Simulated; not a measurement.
Structure of amorphous Si$_{24}$O$_{48}$Ga (periodic cell): The frame is taken from the quench, at a set temperature of 300 K (mean kinetic temperature of the stretch 330 K), run with the CHGNet potential and a short-range wall. O atoms were pushed apart under 1.9 Å during the dynamics, to hinder bonds among them. The volume is set by the preparation, not predicted. It is a model cell: composition and starting density were chosen by hand, and all elements were melted together. Formal charges leave 3 electrons over. The stretch lasted under a few ps.

```
GaO48Si24
1.0
   10.31837     0.00000     0.00000
    0.00000    10.31837     0.00000
    0.00000     0.00000    10.31837
Si O Ga
24 48 1
Cartesian
  9.98621   8.25170   0.65410
  8.70122   6.69734   8.95204
  9.88690   1.20157   0.15350
  7.61695   1.47318   8.47400
  2.07995   0.87552   6.79556
  5.03701   3.36046   8.49528
  7.09507   7.98877   0.57858
  2.16785   3.01612   9.91035
  4.62921   9.65994   1.43158
  9.81730   7.73570   6.49415
  1.64405   4.77399   1.02902
  9.97734   3.10885   2.65160
  1.07674   3.49251   5.40001
  2.35369   7.58209   2.10671
  3.60103   8.78767   6.26395
  8.79415   2.71494   6.37639
  1.86807   6.54273   5.08645
  8.10005   0.02731   5.83950
  0.78380   9.53283   8.67161
  7.10716   4.27852   2.92465
  5.38673   0.19031   4.40651
  6.60546   5.06909   0.09722
  3.65231   9.94651   8.87174
  5.74488   3.12983   5.52411
  2.21560   9.25895   9.33698
  6.34219   6.55294   0.73793
  6.22260   9.18319   1.18501
  5.44898   4.75098   9.32736
  0.26637   4.47624   1.90448
  9.00975   9.00165   5.90220
  8.43433   3.25916   3.13013
  7.40493   0.29946   7.41166
  0.81318   2.84488   3.83329
  1.24644   4.37396   9.76836
  8.96397   6.64215   7.33866
 10.05188   7.11640   9.87009
  0.49179   8.31223   7.66537
  4.79976   9.18884   5.17816
  1.93398   2.33221   6.20738
  1.93370   4.90020   5.37616
  7.62436   7.94498   9.32206
  0.88147   8.23419   1.72436
  2.88357   7.28506   6.06332
  5.86826   3.97166   4.06393
  4.72699   0.21124   2.83071
  3.59033   8.41053   1.64903
  3.29620   0.85269   7.86647
  3.51782   2.96300   8.98809
  4.26314   0.05321   0.03278
  6.59184   4.01656   1.38368
  7.29215   2.95222   5.86395
  2.36408   6.21891   1.23567
  9.89055   3.85937   5.99873
  4.97316   3.70852   6.83881
  8.14144   5.23469   9.59045
  6.15002   2.21542   8.75784
  6.96300  10.16911   4.65784
  8.70986   2.58633   7.93321
  2.47707   9.91923   5.87258
 10.16509   9.69899  10.12121
  2.69555   3.41776   1.11400
  9.16935   1.21103   5.74448
  2.22342   7.02480   3.61912
 10.05054   1.81128   1.63732
  7.52321   5.79918   3.08793
  0.71489   0.54443   7.69603
  0.37835   7.02257   5.41102
  0.95197   1.72359   9.80644
  4.37119   8.86604   7.75724
  8.58238   8.14101   1.39983
  5.12596   1.69215   5.07969
  8.34022   1.01952   9.92079
  6.50448   6.87101   4.12801
```

The numbers are results of PBE, scalar-relativistic without spin-orbit coupling (plane waves to 420 eV, PAW), not measurements. Sampling: the zone centre alone; Fermi-Dirac width 0.02 eV; collinear spin, started from a total moment of 1 μB (at the end a net moment of 0.7 μB). One k-point is coarse where levels lie close to the Fermi energy, as here: forces can move by some tenths of an eV/Å on a denser mesh.

Problem. What static pressure (without the ions' kinetic part) does the frame have on this sampling and cutoff?

Solution. 4.7 kbar

Problem. Predict the force on each atom.

Solution. 
| atom | Fx | Fy | Fz |
|---|---|---|---|
| Si1 | 0.68 | -0.35 | 2.23 |
| Si2 | -0.69 | -0.93 | 1.18 |
| Si3 | -0.02 | 0.23 | 0.36 |
| Si4 | -0.29 | 1.11 | 1.82 |
| Si5 | -0.81 | -0.62 | 1.09 |
| Si6 | -0.86 | 1.11 | -0.53 |
| Si7 | 1.52 | -0.59 | 0.11 |
| Si8 | -0.31 | -1.26 | -0.37 |
| Si9 | 1.58 | -0.34 | 1.19 |
| Si10 | 0.01 | 1.28 | 1.37 |
| Si11 | -0.32 | -0.41 | 0.38 |
| Si12 | 1.53 | 0.45 | 0.16 |
| Si13 | -0.01 | 0.01 | -2.12 |
| Si14 | -3.01 | -1.74 | 0.02 |
| Si15 | 1.14 | -0.94 | -0.67 |
| Si16 | 0.39 | -0.09 | -2.31 |
| Si17 | 0.02 | -1.63 | 0.45 |
| Si18 | -0.96 | -1.02 | 1.31 |
| Si19 | 0.24 | 0.22 | -1.35 |
| Si20 | -0.12 | -1.19 | 0.75 |
| Si21 | -0.92 | 0.52 | -0.40 |
| Si22 | 1.62 | 0.39 | 0.07 |
| Si23 | -0.01 | -1.15 | -0.23 |
| Si24 | -0.08 | 0.26 | -1.83 |
| O25 | 0.86 | -0.04 | 0.00 |
| O26 | -0.51 | 0.45 | 0.22 |
| O27 | -1.27 | 0.05 | 0.01 |
| O28 | -0.09 | -1.01 | -0.50 |
| O29 | 0.02 | 0.12 | 0.13 |
| O30 | -0.70 | -0.58 | -0.42 |
| O31 | -0.54 | 0.52 | 0.16 |
| O32 | 0.16 | -1.13 | -1.83 |
| O33 | -0.64 | 0.60 | 1.38 |
| O34 | 0.12 | 0.68 | -0.34 |
| O35 | -0.88 | -0.43 | 0.61 |
| O36 | -0.10 | -1.42 | -1.53 |
| O37 | -0.10 | 0.12 | 0.15 |
| O38 | -1.23 | -0.23 | 0.36 |
| O39 | -0.57 | 1.61 | -1.03 |
| O40 | -0.13 | 0.12 | -0.42 |
| O41 | 0.14 | -0.28 | -0.37 |
| O42 | 0.29 | 0.52 | 0.11 |
| O43 | 2.02 | 1.67 | 1.15 |
| O44 | 0.30 | 0.05 | 0.07 |
| O45 | 0.68 | -0.06 | 0.71 |
| O46 | 1.71 | 1.35 | 0.02 |
| O47 | 0.81 | 0.22 | 0.72 |
| O48 | 0.08 | 0.41 | -0.01 |
| O49 | -0.07 | 0.48 | -1.36 |
| O50 | 0.00 | 0.22 | -1.04 |
| O51 | 0.78 | 0.35 | 0.33 |
| O52 | -0.06 | -1.66 | -0.73 |
| O53 | 0.57 | -0.71 | -0.07 |
| O54 | 0.01 | -0.05 | 0.53 |
| O55 | -1.27 | 0.86 | 0.11 |
| O56 | 0.75 | -0.76 | 0.15 |
| O57 | 1.56 | 0.58 | 0.08 |
| O58 | -0.31 | -0.27 | 2.31 |
| O59 | -0.77 | -0.03 | -0.35 |
| O60 | 0.17 | 0.96 | -0.65 |
| O61 | -0.72 | 0.58 | 0.46 |
| O62 | 0.52 | 1.60 | -0.78 |
| O63 | 0.73 | 0.49 | -0.85 |
| O64 | -0.78 | -0.41 | 0.59 |
| O65 | 1.09 | -0.11 | -0.19 |
| O66 | 0.15 | -0.80 | -0.37 |
| O67 | -0.61 | -0.37 | -1.05 |
| O68 | 1.96 | 1.44 | -0.19 |
| O69 | -1.15 | 0.54 | 0.64 |
| O70 | -1.79 | 0.35 | 0.28 |
| O71 | -0.61 | -1.54 | -0.30 |
| O72 | -0.24 | 0.77 | -0.50 |
| Ga73 | -0.63 | 0.79 | 0.91 |
(forces in eV/Å)
